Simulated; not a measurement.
**How far PBE and PBEsol part for CrO2**

Base system: CrO2 in the rutile structure (space group P4_2/mnm, No. 136; a = 4.445 Å, c = 2.921 Å; ferromagnetic).

(Cell as relaxed with PBE.)

Levels (PAW): PBE (420 eV, no spin-orbit coupling); PBEsol (420 eV, no spin-orbit coupling).

Each level relaxes its own structure.

| quantity | PBE | PBEsol |
|---|---|---|
| volume per atom | 9.62 Å³ | (withheld) |
| lattice parameter a | 4.445 Å | (withheld) |
| lattice parameter c | 2.921 Å | (withheld) |
| band gap | zero | (withheld) |
| magnetic state | ferromagnetic | (withheld) |
| largest site moment | 1.75 μB | (withheld) |

### Question
Predict the PBEsol column.

### Answer

- volume per atom, PBEsol: 9.29 Å³
- lattice parameter a, PBEsol: 4.392 Å
- lattice parameter c, PBEsol: 2.888 Å
- band gap, PBEsol: zero
- magnetic state, PBEsol: ferromagnetic
- largest site moment, PBEsol: 1.70 μB

PBE's volume per atom lies 0.33 Å³ above PBEsol's (3.6 %); PBE's lattice parameter a lies 0.0521 Å above PBEsol's (1.2 %); PBE's lattice parameter c lies 0.033 Å above PBEsol's (1.2 %); PBE's largest site moment lies 0.05 μB above PBEsol's; the two agree on the band gap and magnetic state. Neither level is exact; PBEsol is the comparison here, not a measurement.

No phonon test of stability was made. No Hubbard U is applied and both runs started from ferromagnetic moments and stayed ferromagnetic; other magnetic orders were not compared.
